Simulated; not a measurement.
For Ti (Fm-3m, No. 225, 1 atom in the cell; start COD 1534878; another form than the element's usual one), PBEsol (plane waves, PAW) gives:

- equilibrium lattice constant a = 4.056 Å
- bulk modulus = 115 GPa
- cohesive energy = 5.78 eV/atom

Problem. What does r²SCAN (PAW) give for the same quantities?

Solution. 
- lattice constant a: 4.111 Å (increases by 1.4 %)
- bulk modulus: 112 GPa (falls by 2.6 %)
- cohesive energy: 4.59 eV/atom (decreases by 1.19 eV/atom)

Changes are worked out from the printed values. The cohesive energies refer to free atoms in different spin states: two unpaired electrons with PBEsol (as in the real atom's triplet ground state), four with r²SCAN. Their change therefore mixes the effect of the functional with that of the atomic state.

Unless a cell is named, each level is at its own relaxed cell (PBEsol 16.68, r²SCAN 17.37 Å³/atom).

The crystal itself was run without spin with PBEsol, r²SCAN; a magnetic state was not tried in these runs.

Caveats: the bulk modulus is −V dP/dV from two relaxed cells at ±2 % in volume (PBEsol, r²SCAN); the relaxation could not lower the start's symmetry, so the cell can be a saddle point above a distorted one (PBEsol, r²SCAN). The program's density-functional and Hartree–Fock values are scalar-relativistic unless marked +SOC, with PAW data made under PBE.
